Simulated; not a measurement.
Data:

```xyz
6
Lattice="3.5211 0.0500 -0.0254 -1.7172 2.9553 -0.0718 -0.0993 -0.3821 13.7986" Properties=species:S:1:pos:R:3 pbc="T T T"
Mo    -0.0619     1.7607    10.2794
Mo     1.7665     0.8625     3.4220
Te    -0.0025     1.7769     1.5863
Te     1.6890     0.7621     8.4739
Te     1.7071     0.8463    12.1151
Te     0.0156     1.8611     5.2275
```

No spin polarisation.

The values are results of PBE-D3(BJ)/PAW, spin-orbit coupling left out, not measurements. Γ-centred 11×11×3 mesh, Fermi–Dirac width 0.05 eV.

### Question
Estimate the band gap.

### Answer
0.58 eV.

### Question
What smallest direct gap does the calculation give?

### Answer
1.14 eV.

### Question
Predict the gap character.

### Answer
Indirect, Z → k = (0.182, -0.364, 0) in the run's primitive reciprocal basis.

With Te present, leaving out spin-orbit coupling can change the band edges. The cells carry an imposed strain or load. Stability against distortions was not tested. The cell was made from MoTe2 in the 2H-MoS2 type structure (space group P6_3/mmc, No. 194; layered, stacked along the Cartesian z axis) by this change: strain tensor (xx, yy, zz, yz, xz, xy) = (+0.70, −1.58, +0.75, −2.79, −0.73, +1.43) %.
